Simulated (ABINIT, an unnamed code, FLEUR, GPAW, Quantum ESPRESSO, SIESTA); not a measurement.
# ZrO2 (P4_2/nmc, 6 atoms in the cell) computed with different codes at matched settings

Self-consistent single point.

```
CELL_PARAMETERS angstrom
      3.56345     0.00000     0.00000
      0.00000     3.56345     0.00000
      0.00000     0.00000     5.17186
ATOMIC_POSITIONS crystal
  Zr 0.00000 0.00000 0.00000
  Zr 0.50000 0.50000 0.50000
  O  0.00000 0.50000 0.30177
  O  0.00000 0.50000 0.80177
  O  0.50000 0.00000 0.19823
  O  0.50000 0.00000 0.69823
```

All programs got the same cell, k-point mesh and kind of occupations (some realise fixed ones as a very narrow smearing) (in the unnamed code's words: kpoints.mp_grid.grid = 9 9 7; scf.occupations.method = fixed); potentials, basis and cutoffs are each program's usual ones.

| code | model | pressure (GPa) | largest force (eV/Å) | gap on the mesh (eV) | k-points | cutoff |
|---|---|---|---|---|---|---|
| Quantum ESPRESSO | PBE, GBRV 1.5 ultrasoft (PBE) pseudopotentials | 11.84 | 0.159 | 4.156 | 60 | 40 Ry |
| SIESTA | GGA PBE, numerical atomic orbitals DZP, PseudoDojo PBE standard norm-conserving potentials (rewritten from UPF to PSML) | 13.96 | 0.526 | 3.908 | 284 | grid 400 Ry |
| FLEUR | PBE, all-electron FLAPW (FLEUR), scalar-relativistic valence | – | 0.142 | 4.196 | 60 | Kmax 4.7 1/bohr |
| unnamed code | PBE, default PAW files | 10.95 | 0.157 | 4.149 | 60 | default |
| GPAW | PBE, GPAW PAW datasets PBE (gpaw-data 1.0.1) | – | 0.105 | 4.144 | 60 | 900 eV |
| ABINIT | PBE, norm-conserving pseudopotentials (PseudoDojo nc-sr-05 PBE standard) | 11.24 | 0.150 | 4.160 | 60 | 42 Ha |

A dash marks a value that a program does not give, or that is left out as unsure.

Gaps are read on the mesh.

The spread over the programs that give each value: pressure within 3.01 GPa; largest force within 0.421 eV/Å; gap on the mesh within 0.288 eV.

The starting cell comes from a database of computed structures (which also holds hypothetical and non-ambient phases and stackings), without a prior relaxation at this level. Its lattice was rescaled by a random factor within 2.5 % of one. On the unnamed code's run: In the base run, with a pressure of about 12 GPa the cell is away from its equilibrium volume at this level.

Q: Why do the programs differ, and what cannot be compared?

A: Differences of this kind can come from the potentials, where these differ, and from what each basis and cutoff leave unconverged. The zero of total energies and Fermi levels follows the potentials and each program's conventions, so they are not compared here. SIESTA uses small atom-centred bases, whose incompleteness enters pressures, forces and empty levels differently from a plane-wave cutoff. FLEUR treats all electrons, but the usual bases taken here (sphere radii, linearisation, local orbitals, empty states) were not tested for convergence, so the values are no reference for the others. The unnamed code's pressure is given at a fixed set of plane waves, as the other plane-wave codes print theirs; with its correction for the finite basis it is 11.72 GPa (the shift of 0.78 GPa shows how far the cutoff is from converged). The pressure of GPAW is left out: its cutoff lies under the one at which its stress was checked. The programs reduce the same mesh by symmetry to different extents, which changes the work and not the result. In the pressure, SIESTA (by 2.72) lies more than 1 GPa from the median of the plane-wave programs. In the gap, SIESTA (by 0.244) lies more than 0.12 eV from the median of the plane-wave programs. In the force vectors, SIESTA (by 0.372) lies more than 0.08 eV/Å from the median of the plane-wave programs.

The unnamed code is a quantum-chemistry and plane-wave program.

Keys are those of the unnamed code.
